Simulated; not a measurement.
```
CELL_PARAMETERS angstrom
      5.39191    -0.08964    -0.01959
     -0.16088     9.37228    -0.18964
     -0.01630    -0.09474     5.02375
ATOMIC_POSITIONS crystal
  Hf 0.55753 0.39813 0.34913
  Si 0.53815 0.87800 0.24285
  Hf 0.97273 0.39451 0.84888
  Hf 0.91541 0.84748 0.75927
  Hf 0.45891 0.11339 0.81679
  Si 0.41290 0.61865 0.81072
  Hf 0.02807 0.11707 0.31880
  Si 0.12162 0.63584 0.27898
  O  0.88897 0.50634 0.19313
  O  0.77303 0.98824 0.07045
  O  0.65854 0.52296 0.69029
  O  0.64055 0.97059 0.53695
  O  0.13613 0.00895 0.64214
  O  0.21194 0.52642 0.57212
  O  0.31535 0.98423 0.12922
  O  0.33914 0.51182 0.07676
  O  0.34909 0.23851 0.50633
  O  0.38272 0.74358 0.40095
  O  0.16016 0.23312 0.00692
  O  0.13522 0.70709 0.94176
  O  0.66462 0.27533 0.01509
  O  0.58848 0.75968 0.94542
  O  0.84180 0.27126 0.52285
  O  0.91285 0.75164 0.40236
```

Values marked by level come from PBE (plane waves to 420 eV, PAW); PBE with spin-orbit coupling (plane waves to 420 eV, PAW). Geometries and values that name no level are of the first. Values not marked SOC have no spin–orbit coupling; PBE gaps are too small against experiment. Its k-point mesh 4×2×4, Fermi–Dirac width 0.01 eV.

Q: Give the composition and order of this alloy cell, and its volume, bond lengths and gap.

A: A 24-atom cell of (Hf,Si)O2 started in the polar orthorhombic (Pca2_1) structure, site fractions Hf 0.625, Si 0.375, short-range order +0.20 among the nearest mixed sites of the first mixed sublattice (0 is random, a negative value favours unlike neighbours), space group P1 at the end.
volume per atom: 10.57 Å³
Hf–O bonds (within 1.22 times the sum of covalent radii): 2.194 Å on average, from 1.974 to 2.939 (35)
O–Si bonds (within 1.22 times the sum of covalent radii): 1.789 Å on average, from 1.694 to 1.943 (16)
check of the structure type: not passed: over a tenth of the atoms count other neighbours than the ideal type within 1.2 times their shortest bond (scaled by covalent radii), so no mixing enthalpy is given
PBE gap over the mesh and listed points off it: 4.56 eV
PBE+SOC gap over the mesh and listed points off it: 4.53 eV
